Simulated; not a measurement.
Start of a relaxation of Ga(P,As) alloy cell Ga8As3P5 (zinc blende start), prepared with a machine-learned potential:

```yaml
crystal:
  lattice:
    - [0.00077, 5.59324, 5.59324]
    - [5.59324, 0.00077, 5.59324]
    - [5.59324, 5.59324, 0.00077]
  atoms:
    - { symbol: Ga, position: [0.00902, 0.99134, 0.00902] }
    - { symbol: Ga, position: [0.99633, 0.99520, 0.49520] }
    - { symbol: Ga, position: [0.99974, 0.49973, 0.99974] }
    - { symbol: Ga, position: [0.00902, 0.50902, 0.49134] }
    - { symbol: Ga, position: [0.49520, 0.99520, 0.99633] }
    - { symbol: Ga, position: [0.50444, 0.00444, 0.50444] }
    - { symbol: Ga, position: [0.49134, 0.50902, 0.00902] }
    - { symbol: Ga, position: [0.49520, 0.49633, 0.49520] }
    - { symbol: P, position: [0.12483, 0.12607, 0.12483] }
    - { symbol: As, position: [0.12432, 0.12501, 0.62501] }
    - { symbol: P, position: [0.12453, 0.62453, 0.12453] }
    - { symbol: P, position: [0.12483, 0.62483, 0.62607] }
    - { symbol: As, position: [0.62501, 0.12501, 0.12432] }
    - { symbol: P, position: [0.62513, 0.12513, 0.62513] }
    - { symbol: P, position: [0.62607, 0.62483, 0.12483] }
    - { symbol: As, position: [0.62501, 0.62432, 0.62501] }
```

Level of theory: PBE (plane waves to 420 eV, PAW). Scalar-relativistic, without spin–orbit coupling. Its k-point mesh 4×4×4, Fermi–Dirac width 0.01 eV.

Held fixed: nothing of the cell; free forces relaxed under 0.03 eV/Å.

**Question.** What does it relax into, and how much energy is released?

**Answer.** The energy falls by 0.076 eV, and the end has space group R3m, which the start had and the run cannot lower.

```yaml
crystal:
  lattice:
    - [0.00064, 5.59359, 5.59359]
    - [5.59359, 0.00064, 5.59359]
    - [5.59359, 5.59359, 0.00064]
  atoms:
    - { symbol: Ga, position: [0.00505, 0.99518, 0.00505] }
    - { symbol: Ga, position: [0.99811, 0.99728, 0.49728] }
    - { symbol: Ga, position: [0.99971, 0.49971, 0.99971] }
    - { symbol: Ga, position: [0.00505, 0.50505, 0.49518] }
    - { symbol: Ga, position: [0.49728, 0.99728, 0.99811] }
    - { symbol: Ga, position: [0.50265, 0.00265, 0.50265] }
    - { symbol: Ga, position: [0.49518, 0.50505, 0.00505] }
    - { symbol: Ga, position: [0.49728, 0.49811, 0.49728] }
    - { symbol: P, position: [0.12503, 0.12484, 0.12503] }
    - { symbol: As, position: [0.12469, 0.12503, 0.62503] }
    - { symbol: P, position: [0.12496, 0.62496, 0.12496] }
    - { symbol: P, position: [0.12503, 0.62503, 0.62484] }
    - { symbol: As, position: [0.62503, 0.12503, 0.12469] }
    - { symbol: P, position: [0.62511, 0.12511, 0.62511] }
    - { symbol: P, position: [0.62484, 0.62503, 0.12503] }
    - { symbol: As, position: [0.62503, 0.62469, 0.62503] }
```
